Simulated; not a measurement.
Starting geometry of a relaxation of a model of amorphous carbon (C₁₂₀), as a machine-learned potential (CHGNet) and a short ab initio anneal left it, thermal displacements included (the thermostat lags, so the frame can be far hotter than the set 300 K). It is a model cell: composition and starting density were chosen by hand, and all elements were melted together.

```
C
1.0
   10.72145     0.00000     0.00000
    0.00000    10.72145     0.00000
    0.00000     0.00000    10.72145
C
120
Direct
  0.44975   0.25441   0.75673
  0.93351   0.06519   0.06075
  0.24774   0.02861   0.82277
  0.18269   0.32255   0.02550
  0.85586   0.61605   0.41502
  0.30714   0.57526   0.32221
  0.83565   0.39796   0.01281
  0.68755   0.42869   0.38106
  0.95221   0.19920   0.66000
  0.35578   0.00136   0.41880
  0.94367   0.63115   0.02714
  0.01696   0.13149   0.75206
  0.80434   0.37911   0.56898
  0.10636   0.33301   0.75509
  0.07680   0.56290   0.33966
  0.03919   0.98996   0.73392
  0.46054   0.16061   0.12989
  0.16292   0.77266   0.26820
  0.22481   0.03670   0.42242
  0.22074   0.42732   0.96834
  0.22984   0.35089   0.69351
  0.94332   0.14190   0.53135
  0.54317   0.27373   0.64656
  0.69528   0.37805   0.63074
  0.35222   0.44189   0.97609
  0.18813   0.58390   0.83613
  0.03727   0.08248   0.33339
  0.04766   0.15185   0.44775
  0.62237   0.48514   0.94473
  0.16310   0.81456   0.80324
  0.55405   0.35344   0.96695
  0.71853   0.21078   0.26288
  0.80554   0.84671   0.16525
  0.41875   0.11913   0.42591
  0.00684   0.93702   0.07180
  0.75683   0.04210   0.48427
  0.96302   0.55969   0.42769
  0.81150   0.62785   0.98870
  0.59664   0.34961   0.55564
  0.61956   0.21596   0.92159
  0.29174   0.72331   0.31617
  0.20052   0.52712   0.38439
  0.50831   0.18034   0.85320
  0.43647   0.33747   0.02077
  0.81949   0.06870   0.98770
  0.47422   0.05972   0.80809
  0.76174   0.29418   0.04836
  0.20257   0.43650   0.59499
  0.39073   0.84825   0.84555
  0.99001   0.53515   0.55165
  0.74097   0.90909   0.81995
  0.53940   0.57587   0.92326
  0.02049   0.53512   0.97076
  0.13862   0.12505   0.10697
  0.31710   0.22476   0.46164
  0.78354   0.34143   0.43045
  0.62324   0.80906   0.29048
  0.81015   0.23341   0.37150
  0.13494   0.98763   0.33961
  0.58620   0.70259   0.92227
  0.56475   0.37947   0.42828
  0.77494   0.94538   0.94694
  0.84037   0.13226   0.44921
  0.30690   0.25018   0.76417
  0.71975   0.72382   0.97511
  0.02160   0.17534   0.06775
  0.80045   0.95657   0.70490
  0.54184   0.13409   0.45272
  0.97396   0.40956   0.00629
  0.11556   0.62609   0.72685
  0.71977   0.29662   0.16825
  0.98304   0.70751   0.12399
  0.40714   0.57188   0.91519
  0.13875   0.50822   0.92496
  0.08088   0.74970   0.73131
  0.52008   0.72136   0.29015
  0.54036   0.59857   0.28215
  0.52576   0.81200   0.86717
  0.93160   0.83473   0.12094
  0.30564   0.65063   0.87749
  0.54845   0.98666   0.73167
  0.77179   0.85460   0.04422
  0.61110   0.87450   0.80097
  0.04307   0.29586   0.02520
  0.64506   0.10241   0.26414
  0.37408   0.22608   0.06883
  0.43260   0.51885   0.29702
  0.44942   0.41336   0.37767
  0.07264   0.67715   0.24146
  0.22916   0.15997   0.80777
  0.61601   0.04653   0.64132
  0.15435   0.90019   0.22487
  0.67141   0.55275   0.31965
  0.44167   0.90308   0.37247
  0.75192   0.76421   0.26425
  0.73669   0.17705   0.97221
  0.16395   0.94398   0.77643
  0.24014   0.21233   0.07314
  0.39908   0.77754   0.33437
  0.84396   0.71124   0.50737
  0.38383   0.97851   0.82794
  0.11135   0.54469   0.61897
  0.55215   0.09209   0.17248
  0.98402   0.33029   0.67074
  0.19222   0.15343   0.47502
  0.24426   0.42459   0.46861
  0.86643   0.73206   0.61784
  0.77173   0.64062   0.31505
  0.55513   0.15156   0.58598
  0.28629   0.77406   0.83745
  0.93126   0.91813   0.70888
  0.96569   0.79382   0.68935
  0.63237   0.03172   0.40357
  0.92377   0.43032   0.59976
  0.56983   0.90878   0.36118
  0.12671   0.98003   0.12314
  0.33233   0.34885   0.41340
  0.72925   0.98829   0.59883
  0.76221   0.50443   0.96940
  0.10687   0.19699   0.81387
```

Computed with PBE-D3(BJ), scalar-relativistic without spin-orbit coupling (plane waves to 420 eV, PAW). Sampling: one k-point at (1/4, 1/4, 1/4); Fermi-Dirac width 0.05 eV; no spin polarisation. The cell may change its volume and shape.

Neighbours within C-C 1.74 Å count as bonded.

What does the relaxation do?

The energy falls by 232 meV/atom in 27 steps, and the largest force component goes from 8.49 to 0.018 eV/Å. The run converged. The volume changes by -4.6 %, to 1175.7 Å³ (the energy change holds a step of up to some meV/atom where a fresh plane-wave basis is taken at the new cell). Stress components of up to 0.0 GPa stay. Mean coordination at one set of cut-offs (metal atoms count anions alone where O, N, F or Cl are present): C 2.95 to 2.98. A later run seeded with moments kept them and lay lower, so this end isn't the lowest state found.

How do the atoms move (Å, apart from the cell's own change and a common shift)?


```csv
atom,dx,dy,dz
C8,0.11,-0.33,-0.66
C27,-0.10,-0.26,0.52
C63,0.42,-0.33,-0.18
C24,0.12,0.32,-0.40
C13,0.17,0.20,-0.44
C20,-0.12,0.04,0.47
C4,-0.29,-0.04,0.32
C53,-0.28,-0.24,0.22
C52,-0.21,0.10,0.35
C16,-0.07,0.22,0.34
C56,0.24,-0.04,-0.32
C73,-0.22,-0.09,0.33
C10,0.13,0.09,-0.37
C97,-0.14,0.18,0.32
C37,0.30,0.04,-0.26
C69,-0.35,-0.17,0.04
C29,-0.23,-0.08,0.31
C41,0.09,-0.11,-0.36
C89,0.17,-0.03,-0.33
C18,0.19,-0.10,-0.30
C28,0.27,0.03,0.24
C42,0.11,-0.04,-0.34
C15,0.18,0.10,-0.29
C93,0.12,-0.15,-0.30
C82,-0.34,-0.06,-0.10
C74,-0.13,0.09,0.31
C36,0.11,-0.24,-0.21
C119,-0.30,-0.07,0.14
C101,-0.15,0.08,0.29
C71,-0.05,0.06,0.33
C107,0.30,0.12,-0.08
C99,0.11,0.01,-0.31
C61,0.14,-0.15,-0.26
C50,0.26,-0.11,-0.16
C38,-0.27,-0.09,0.14
C6,0.15,0.03,-0.27
C22,0.16,0.25,0.08
C11,-0.24,-0.12,0.12
C64,0.09,0.23,-0.15
C7,-0.29,-0.04,-0.03
C32,0.13,-0.25,0.03
C47,-0.13,-0.03,0.25
C35,-0.21,0.13,0.14
C58,0.09,-0.25,-0.07
C25,-0.13,0.06,0.22
C120,0.05,0.21,-0.15
C5,0.16,0.07,-0.20
C84,-0.19,-0.02,0.17
C94,-0.02,0.01,-0.25
C114,0.18,-0.02,-0.17
C113,0.12,-0.07,-0.20
C65,-0.19,-0.02,0.14
C60,-0.09,0.02,0.22
C9,-0.12,0.16,0.13
C19,0.13,-0.04,-0.19
C96,-0.17,0.05,0.15
C23,-0.14,0.03,-0.18
C26,-0.08,0.04,0.21
C98,-0.13,-0.02,0.19
C81,0.12,0.09,0.16
C109,0.20,0.08,-0.04
C40,-0.15,0.15,0.06
C46,-0.01,0.00,0.22
C111,0.11,0.16,0.10
C39,0.00,0.16,-0.15
C45,-0.21,0.03,0.05
C117,0.14,-0.04,0.16
C105,0.18,-0.02,-0.11
C77,0.13,-0.16,-0.06
C3,0.03,0.16,0.13
C88,0.05,-0.16,-0.11
C108,0.03,-0.12,-0.16
C48,0.10,0.17,-0.04
C49,0.02,0.04,0.19
C44,-0.19,0.06,0.01
C30,0.09,0.16,0.05
C33,-0.03,-0.17,-0.08
C100,0.12,-0.15,0.01
C17,-0.09,-0.17,-0.01
C85,0.08,-0.14,-0.09
C90,0.07,0.16,0.04
C68,0.11,-0.14,-0.01
C14,-0.04,0.01,-0.17
C106,-0.01,0.14,-0.10
C54,-0.07,-0.16,-0.02
C66,-0.10,-0.14,-0.01
C86,-0.12,0.01,0.11
C75,0.01,0.05,0.16
C112,0.07,0.14,0.03
C2,-0.14,0.02,-0.09
C12,-0.04,0.11,0.11
C1,-0.02,0.13,-0.09
C116,-0.15,-0.03,0.02
C62,-0.15,-0.01,0.03
C55,0.12,-0.06,-0.07
C103,-0.04,0.12,0.07
C31,-0.05,0.00,0.13
C118,0.09,0.10,-0.05
C57,0.02,-0.12,0.07
C83,-0.06,0.11,0.06
C80,-0.09,-0.10,0.03
C110,0.06,-0.01,0.13
C104,0.01,0.13,0.05
C95,-0.06,-0.07,-0.09
C59,-0.03,-0.11,0.07
C76,0.07,-0.10,-0.03
C21,-0.04,0.12,0.00
C51,-0.04,0.10,-0.05
C115,0.06,0.00,-0.10
C102,0.09,0.07,0.04
C87,0.09,-0.05,0.04
C43,0.00,0.08,-0.08
C70,0.01,-0.02,0.10
C78,-0.02,-0.01,0.10
C34,0.08,0.04,-0.03
C67,0.06,0.06,0.02
C92,0.02,-0.01,0.04
C72,0.05,-0.01,0.01
C79,0.03,0.00,0.02
C91,0.00,-0.01,0.00
```
